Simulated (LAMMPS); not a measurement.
Atomistic model of a straight 1/2<110> edge dislocation in Ir (fcc), in a cylinder of radius 70 Å (5487 atoms, line period 4.70 Å) whose rim holds the anisotropic elastic field, partials started 6 glide steps apart.

Level of theory: classical force field (static), pair style meam, file library.meam (library.meam-Ir) (LAMMPS).

Burgers vector length 2.715 Å; C11, C12, C44 = 600, 256, 269 GPa.

| Item | Result |
|---|---|
| width of the faulted ribbon | 6.4 Å |
| energy factor K of E = K b²/(4π) ln(r/b) + E_core, from anisotropic elasticity | 298 GPa |
| core energy at radius b | 0.63 eV/Å |
| cost | around 4 core-minutes (rough) |

Potential: file library.meam of the LAMMPS distribution; its header cites Baskes, Phys Rev B, 46, 2727-2742 (1992).

Caution: a held rim pushes back on a moving core: stresses under about 20 MPa are upper bounds. Caution: the potential MEAM library.meam-Ir is a first-neighbour MEAM set with a 4 Å cutoff, used here without a parameter file and away from the static properties it was fitted to.
